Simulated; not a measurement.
Base system: Nb in the bcc (W type) structure (space group Im-3m, No. 229; a = 3.248 Å; relaxed with 0.1 eV smearing).

Structures relaxed with LDA, PAW, 420 eV (no SOC).

Base:

Simulated powder pattern, Cu Kα, λ = 1.54184 Å (kinematic, ideal powder, no thermal factors, no anomalous dispersion; the 10 strongest lines at most, above 2 %, up to 2θ = 90°):

| 2θ (°) | I/Imax (%) | hkl |
|---|---|---|
| 39.22 | 100 | (110) |
| 56.67 | 17 | (200) |
| 71.09 | 33 | (211) |
| 84.33 | 11 | (220) |

The change: an isotropic linear strain of −0.50 %, atoms relaxed at fixed cell.

### Question
Where do the lines fall after the change?

### Answer

Simulated powder pattern, Cu Kα, λ = 1.54184 Å (kinematic, ideal powder, no thermal factors, no anomalous dispersion; the 10 strongest lines at most, above 2 %, up to 2θ = 90°):

| 2θ (°) | I/Imax (%) | hkl |
|---|---|---|
| 39.43 | 100 | (110) |
| 56.98 | 17 | (200) |
| 71.50 | 33 | (211) |
| 84.85 | 11 | (220) |

The indices refer to the base's conventional cell; one index is shown for lines that coincide.

Whether these cells are dynamically stable was not tested. The final runs are not spin-polarised.
